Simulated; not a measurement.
Consider a (001) superlattice of 6 double layers of MgS and 6 of ZnSe (both in the zinc blende type), in-plane lattice that of MgS; the cell holds Mg6S6Zn6Se6; its two interfaces are unlike, and offsets are their mean (MgS held in this type, which need not be the stable form). Offsets are the edge of ZnSe less that of MgS.

Levels used, each named beside its values: PBE (plane waves to 420 eV, PAW); r2SCAN (plane waves to 500 eV, PAW); HSE06 (plane waves to 420 eV, PAW). Geometries and values that name no level are of the first. No spin–orbit coupling; PBE gaps are too small against experiment. Its k-point mesh 6×6×1, Fermi–Dirac width 0.01 eV. HSE06 ran on meshes of its own (4×4×1, 5×5×4); its edges and gaps are taken over the mesh and over extra points off it, mostly where PBE has its edges.

Task: Predict its period, gap and band alignment.

Result: The period is 34.41 Å. The in-plane lattice vector is 4.029 Å. The strain of bulk ZnSe held on this lattice, in plane and along the normal is -0.60 %, then +0.65 % and the PBE gap of the superlattice over the mesh and listed points off it is 1.54 eV. The HSE06 gap of the superlattice over the mesh and listed points off it is 2.61 eV and the r2SCAN gap of the superlattice over the mesh and listed points off it is 2.09 eV. The valence offset, ZnSe less MgS (PBE) is +1.33 eV and the valence offset, ZnSe less MgS (HSE06 edges on the PBE line-up) is +1.43 eV.
